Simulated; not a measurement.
Take NiO in the rock salt structure (space group Fm-3m, No. 225; a = 4.1886 Å; ferromagnetic) as the base.

Structures relaxed with plane-wave PAW DFT at the r2SCAN level (unnamed code 500 eV), no spin-orbit coupling.

Base:

Simulated powder pattern, Cu Kα1, λ = 1.54056 Å (kinematic, ideal powder, no thermal factors, no anomalous dispersion; the 14 strongest lines at most, above 2 %, up to 2θ = 90°):

```tsv
2θ (°)	I/Imax (%)	hkl
37.15	75	(111)
43.16	100	(200)
62.68	58	(220)
75.17	29	(311)
79.14	18	(222)
```

Now apply this change: the cell is scaled by 0.9789 in all directions; the atoms relax in the strained cell.

**Question.** How do the reflections move or split?

**Answer.** 
Simulated powder pattern, Cu Kα1, λ = 1.54056 Å (kinematic, ideal powder, no thermal factors, no anomalous dispersion; the 14 strongest lines at most, above 2 %, up to 2θ = 90°):

| 2θ (°) | I/Imax (%) | hkl |
|---|---|---|
| 37.98 | 76 | (111) |
| 44.14 | 100 | (200) |
| 64.19 | 57 | (220) |
| 77.08 | 29 | (311) |
| 81.20 | 18 | (222) |

The indices refer to the base's conventional cell; one index is shown for lines that coincide.

Whether these cells are dynamically stable was not tested. No Hubbard U is applied and the magnetic state is the run's own (NiO ferromagnetic); small cells can't hold the antiferromagnetic order that many such compounds have, so gaps and moments can be off. In its common phase, real NiO is an antiferromagnetic insulator at low temperature.
